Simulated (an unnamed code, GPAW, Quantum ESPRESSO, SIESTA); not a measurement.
# SiS2 (Ibam, 6 atoms in the cell) computed with different codes at matched settings

Self-consistent single point.

```
SiS2
1.0
   -2.94023     5.02241     2.83761
    2.94023    -5.02241     2.83761
    2.94023     5.02241    -2.83761
Si S
2 4
Cartesian
  0.00000   0.00000   4.25642
  0.00000   0.00000   1.41881
  1.75567   3.86474   2.83761
  1.18456   1.15767   0.00000
  1.75567   6.18007   0.00000
  1.18456  -1.15767   2.83761
```

Shared settings, as the unnamed code writes them: kpoints.mp_grid.grid = 5 5 5; scf.occupations.method = fermi_dirac; scf.occupations.width = 0.02 eV. Potentials and cutoffs stand in the table.

```
code                                                                                                                                model  pressure (GPa)  largest force (eV/Å)  gap on the mesh (eV)       cutoff
----------------  -----------------------------------------------------------------------------------------------------------------------  --------------  --------------------  --------------------  -----------
GPAW                                                                                         PBE, GPAW PAW datasets PBE (gpaw-data 1.0.1)           -1.87                 0.596                 2.765       600 eV
SIESTA            GGA PBE, numerical atomic orbitals DZP, PseudoDojo PBE standard norm-conserving potentials (rewritten from UPF to PSML)           -1.35                 0.285                 2.788  grid 400 Ry
unnamed                                                                                                            PBE, default PAW files           -2.13                 0.674                 2.768       420 eV
Quantum ESPRESSO                                                          PBE, PseudoDojo standard norm-conserving (PBE) pseudopotentials           -2.10                 0.667                 2.761        60 Ry
```

Gaps are read on the mesh.

The spread over the programs that give each value: pressure within 0.78 GPa; largest force within 0.389 eV/Å; gap on the mesh within 0.027 eV.

SIESTA uses small atom-centred bases, whose incompleteness enters pressures, forces and empty levels differently from a plane-wave cutoff. The unnamed code's pressure is given at a fixed set of plane waves, as the other plane-wave codes print theirs. SIESTA's largest force is less than half that of any plane-wave program here, while those of the unnamed code and Quantum ESPRESSO nearly agree.

On the base mesh (6 6 6) the same programs gave: the unnamed code pressure -2.13 GPa, gap on the mesh 2.801 eV; Quantum ESPRESSO pressure -2.10 GPa, gap on the mesh 2.794 eV; GPAW pressure -1.87 GPa, gap on the mesh 2.799 eV; SIESTA pressure -1.35 GPa, gap on the mesh 2.818 eV.

The starting cell comes from a database of computed structures (which also holds hypothetical and non-ambient phases and stackings), without a prior relaxation at this level. Its lattice was rescaled by a random factor within 2.5 % of one.

Left out of this page: CP2K (on another mesh).

Keys are those of the unnamed code.
